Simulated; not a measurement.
**Co: 5 layers**

Consider Co in the hcp (Mg type) structure (space group P6_3/mmc, No. 194; a = 2.494 Å, c = 4.032 Å; ferromagnetic). Axes: x lies along a and z along c of the hexagonal cell.

The change: a free-standing slab of 5 layers (5 atoms, 1 a layer) is cut normal to the z axis, with 15 Å of vacuum and the in-plane cell held at bulk.

All numbers come from PBE (PAW, no spin-orbit coupling). Settings: 21×21×1 k-points, 0.05 eV Fermi–Dirac smearing, for the changed cell.

The layer's space group (with vacuum) is P-6m2 (No. 187) and the band gap stays zero. The magnetic state stays ferromagnetic and the largest site moment goes up by 0.08 μB (1.69 μB → 1.77 μB). The excess energy per area of both faces (slab less bulk energy over the cell's area: twice a surface energy) amounts to 4.3 J/m² (uncertain by up to 0.1 J/m²) and the thickness between the outermost nuclei is 7.98 Å. The change of the spacing d23 from its bulk value of 2.016 Å amounts to +0.7 %.

Final structure:

```
CELL_PARAMETERS angstrom
      2.49392     0.00000     0.00000
      1.24696     2.15980     0.00000
      0.00000     0.00000    23.06370
ATOMIC_POSITIONS crystal
  Co 0.66667 0.66667 0.32708
  Co 0.33333 0.33333 0.41195
  Co 0.66667 0.66667 0.50000
  Co 0.33333 0.33333 0.58805
  Co 0.66667 0.66667 0.67292
```

Other magnetic orders, which the real material may have, were not ruled out. Slab and bulk use different k-meshes, which limits the precision of the excess energy. Stability against distortions was not tested.
